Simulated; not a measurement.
The cell is made up: elements placed on another compound's structure type, so the phase may be hypothetical.

The decay constant κ of evanescent states in the gap governs leakage through a thin film.

Given:

```yaml
crystal:
  lattice:
    - [2.54657, 0.00000, 0.00002]
    - [0.00000, 20.89912, 0.00000]
    - [1.27327, 0.00000, 2.20541]
  atoms:
    - { symbol: B, position: [0.00000, 0.80017, 0.00000] }
    - { symbol: B, position: [0.00000, 0.59996, 0.00000] }
    - { symbol: B, position: [0.33333, 0.70032, 0.33333] }
    - { symbol: B, position: [0.00000, 0.39979, 0.00000] }
    - { symbol: B, position: [0.33333, 0.00015, 0.33333] }
    - { symbol: B, position: [0.33333, 0.29998, 0.33333] }
    - { symbol: B, position: [0.66667, 0.10000, 0.66667] }
    - { symbol: B, position: [0.00000, 0.19962, 0.00000] }
    - { symbol: B, position: [0.66667, 0.89979, 0.66667] }
    - { symbol: B, position: [0.66667, 0.50014, 0.66667] }
    - { symbol: N, position: [0.33333, 0.22464, 0.33333] }
    - { symbol: N, position: [0.33333, 0.92481, 0.33333] }
    - { symbol: N, position: [0.00000, 0.32509, 0.00000] }
    - { symbol: N, position: [0.00000, 0.72542, 0.00000] }
    - { symbol: N, position: [0.66667, 0.82506, 0.66667] }
    - { symbol: N, position: [0.66667, 0.42481, 0.66667] }
    - { symbol: N, position: [0.00000, 0.52526, 0.00000] }
    - { symbol: N, position: [0.66667, 0.02525, 0.66667] }
    - { symbol: N, position: [0.33333, 0.62497, 0.33333] }
    - { symbol: N, position: [0.00000, 0.12489, 0.00000] }
```

Space group of this cell: P3m1. The cell was relaxed by PBE-D3(BJ); by r2SCAN its mean pressure is 1.1 GPa.

Transport runs along the normal of the first two printed cell vectors.

No gap correction and no spin-orbit coupling; mid-gap values are interpolated between computed energies.

### Question
Predict the band gap and the smallest decay constant κ at mid-gap from r2SCAN run with an electronic-structure code.

### Answer
Gap 5.78 eV on a 14×2×14 mesh; κ = 0.417 1/Å, at (0.500, 0.500) of the in-plane reciprocal vectors. At the zone centre, at the nearest computed energy, the slowest state has κ = 0.43 1/Å.
